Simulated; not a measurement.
Consider AlAs in the zinc blende structure (space group F-43m, No. 216).

```yaml
crystal:
  lattice:
    - [0.00000, 2.83826, 2.83826]
    - [2.83826, 0.00000, 2.83826]
    - [2.83826, 2.83826, 0.00000]
  atoms:
    - { symbol: As, position: [0.75000, 0.75000, 0.75000] }
    - { symbol: Al, position: [0.00000, 0.00000, 0.00000] }
```

The other end (x = 1) is GaAs in the zinc blende structure (space group F-43m, No. 216): 22.73 Å³/atom, gap 0.97 eV.

All numbers come from r2SCAN (plane waves to 500 eV, PAW, scalar-relativistic without spin-orbit coupling), earlier PAW set.

Base values:

| Quantity | Result |
|---|---|
| Valence-band top at Γ | 0.00, 0.00, 0.00 eV |
| Band gap | 1.81 eV |
| Shortest interatomic distance | 2.458 Å |

Modification: Ga replaces 75.0 % of the Al, ordered in a cell of 8 atoms (starting symmetry Pmm2) and fully relaxed.

Tabulated Pauling electronegativity and covalent radius: Al 1.61, 1.21 Å; Ga 1.81, 1.22 Å.

Starting cell:

```xyz
8
Lattice="0.0000 -2.8342 -2.8342 -5.6683 0.0000 0.0000 0.0000 5.6683 -5.6683" Properties=species:S:1:pos:R:3 pbc="T T T"
As    -1.4171    -1.4171    -1.4171
As    -4.2512     4.2512    -4.2512
As    -1.4171     1.4171    -4.2512
As    -4.2512     1.4171    -1.4171
Ga     0.0000     0.0000     0.0000
Ga    -2.8342     2.8342    -5.6683
Al     0.0000     2.8342    -2.8342
Ga    -2.8342     0.0000    -2.8342
```

Question: How does this affect the valence-band top at Γ, band gap and shortest interatomic distance?

Answer: The valence-band top at Γ (three highest levels, from the VBM) goes from 0.00, 0.00, 0.00 eV to 0.00, 0.00, -0.01 eV; the band gap shrinks by 0.50 eV to 1.31 eV; the shortest interatomic distance falls by 0.006 Å to 2.452 Å.

These are small ordered cells, not random alloys; other orderings at the same x differ. No phonon test of stability was made.

The program is a code for electronic structure.
